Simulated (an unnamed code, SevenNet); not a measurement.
## Antifluorite Li₂Te, lattice constant a

Reference value: 6.517 Å (measured, temperature not stated, no zero-point or thermal correction; as tabulated in Syrotyuk et al. (2015), arXiv:1510.06546).

Task: What do SevenNet-0, LDA, PBE, PBE+SOC, PBEsol+SOC, r²SCAN, r²SCAN+SOC, HSE06, PBE0 give, and how far is each from the reference?

Result: 
```tsv
level (code)	value (Å)	difference (%)
SevenNet-0 (SevenNet)	6.505	-0.18
LDA (unnamed code)	6.344	-2.65
PBE (unnamed code)	6.515	-0.03
PBE+SOC (unnamed code)	6.516	-0.02
PBEsol+SOC (unnamed code)	6.445	-1.10
r²SCAN (unnamed code)	6.512	-0.08
r²SCAN+SOC (unnamed code)	6.513	-0.06
HSE06 (unnamed code)	6.480	-0.57
PBE0 (unnamed code)	6.482	-0.54
```

The reference's temperature isn't stated, so close values are not ranked against it. Off by more than 2.50 % (a bound picked here): LDA (-2.65 %).

The reference has no zero-point or thermal correction, while the calculations are for a static lattice, so the differences are not the levels' errors alone. A static lattice is as a rule a little smaller than the measured one.  Cutoffs and k meshes differ between the levels. The unnamed code's density-functional and Hartree–Fock values are scalar-relativistic unless marked +SOC, with PAW data made under PBE.

Machine-learned potentials (SevenNet-0) are trained on DFT data, which may include these solids.

Differences are worked out from the printed values.

The unnamed code is a first-principles code.
